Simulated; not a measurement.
Consider a (001) superlattice of 6 double layers of BAs and 6 of GaN (both in the zinc blende type), in-plane lattice that of BAs; the cell holds B6As6Ga6N6; its two interfaces are unlike, and offsets are their mean (GaN held in this type, which need not be the stable form).

Methods: PBE (plane waves to 420 eV, PAW); HSE06 with spin-orbit coupling (plane waves to 420 eV, PAW). Geometries and values that name no level are of the first. Values not marked SOC have no spin–orbit coupling; PBE gaps are too small against experiment. Its k-point mesh 7×7×1, Fermi–Dirac width 0.01 eV. HSE06 ran on meshes of its own (5×5×1); its edges and gaps are taken over the mesh and over extra points off it, mostly where PBE has its edges.

Predict its period and gap.

The period is 27.42 Å and the in-plane lattice vector comes out as 3.401 Å. The strain of bulk GaN held on this lattice, in plane and along the normal comes out as +5.74 %, then -6.38 %. PBE leaves the superlattice without a gap: its valence and conduction bands overlap slightly, so charge can pass between the layers, and the PBE slopes below are those of this gapless state. The slope of the mean potential energy in BAs is -1.0 MV/cm × e and the slope of the mean potential energy in GaN comes out as +4.5 MV/cm × e. The HSE06+SOC gap of the superlattice over the mesh and listed points off it is 0.08 eV; a hybrid gap this small on so coarse a mesh may not outlast a denser one.
